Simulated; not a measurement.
ZrAl₃ (I4/mmm, No. 139), treated with revPBE (plane waves, PAW).

Run with plane-wave cutoff 520 eV, scalar-relativistic PAW data made under PBE.

Computed at the level's own relaxed cell.

Give the computed volume per atom, equilibrium lattice constant a and lattice parameter c.


- volume per atom: 17.72 Å³/atom
- equilibrium lattice constant a: 4.036 Å
- lattice parameter c: 17.406 Å

Note: the bulk modulus comes from volumes at which shape and atoms were relaxed.

Computed values are for the static lattice.

Computing time: about 80 core-minutes (a rough figure).
